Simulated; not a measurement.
A computed series for CsPbCl3: response to strain

Consider CsPbCl$_{3}$ in the cubic perovskite structure (space group Pm-3m, No. 221).

```yaml
crystal:
  lattice:
    - [5.61875, 0.00000, 0.00000]
    - [0.00000, 5.61875, 0.00000]
    - [0.00000, 0.00000, 5.61875]
  atoms:
    - { symbol: Cs, position: [0.00000, 0.00000, 0.00000] }
    - { symbol: Pb, position: [0.50000, 0.50000, 0.50000] }
    - { symbol: Cl, position: [0.50000, 0.00000, 0.50000] }
    - { symbol: Cl, position: [0.00000, 0.50000, 0.50000] }
    - { symbol: Cl, position: [0.50000, 0.50000, 0.00000] }
```

Cartesian axes are those of the cell as printed.

Strains are applied to the cell and any free atomic positions relax; under biaxial strain the out-of-plane vector relaxes too.

Calculations: PBEsol (plane waves to 420 eV, PAW, no spin-orbit coupling).

Notes on the quantities. energy relative to the base: free energy F; in-plane stress: mean in-plane stress (compression positive).

| variant | energy relative to the base | volume per atom | in-plane stress |
|---|---|---|---|
| base | 0 meV/atom | 35.48 Å³ | – |
| biaxial strain +0.60 %, plane normal [001], relaxed out of plane | +0.5 meV/atom | 35.85 Å³ | -0.4 GPa |
| biaxial strain +1.20 %, plane normal [001], relaxed out of plane | +2.0 meV/atom | 36.22 Å³ | -0.7 GPa |
| biaxial strain +1.80 %, plane normal [001], relaxed out of plane | (withheld) | (withheld) | (withheld) |
| biaxial strain +2.40 %, plane normal [001], relaxed out of plane | +7.5 meV/atom | 36.97 Å³ | -1.3 GPa |
| biaxial strain +3.00 %, plane normal [001], relaxed out of plane | +12 meV/atom | 37.35 Å³ | -1.6 GPa |

Task: Fill in the withheld entries from the trend.

Result: 
- biaxial strain +1.80 %, plane normal [001], relaxed out of plane, energy relative to the base: +4.3 meV/atom
- biaxial strain +1.80 %, plane normal [001], relaxed out of plane, volume per atom: 36.59 Å³
- biaxial strain +1.80 %, plane normal [001], relaxed out of plane, in-plane stress: -1.0 GPa

Stability against distortions was not tested. Many cubic perovskites are stable only at high temperature; tilts and polar distortions were not tested. This is not the structure that CsPbCl3 has at room temperature and ambient pressure.

The program is a code for electronic structure.
